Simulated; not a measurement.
The reference is PbTe in the rock salt structure (space group Fm-3m, No. 225; a = 6.442 Å). Axes: x, y, z lie along the cube axes.

Modification: compressive biaxial strain of 2.50 % in the plane normal to [111], as in epitaxy on a mismatched substrate; the out-of-plane cell vector and the atoms relax.

Method: PBEsol, PAW, cutoff 420 eV, no SOC.

Question: Give the band edges at the high-symmetry points of the new zone, measured from its valence-band maximum.

Answer: 
| point | valence edge (eV) | conduction edge (eV) |
|---|---|---|
| Γ | -1.55 | 3.80 |
| T | 0.00 | 0.62 |
| H₂ | -0.67 | 1.30 |
| H₀ | -0.67 | 1.30 |
| L | -0.33 | 0.18 |
| S₀ | -2.45 | 3.13 |
| S₂ | -2.45 | 3.13 |
| F | -3.07 | 2.83 |

The gap is 0.18 eV, indirect, T → L.

Spin-orbit coupling, missing from the scalar runs, can matter with Pb and Te. No phonon test of stability was made. The zero or small gap of PbTe under biaxial strain −2.50 %, plane normal [111], relaxed out of plane can change with the level of theory. Labels are those of the standard path for the cell's own space group.
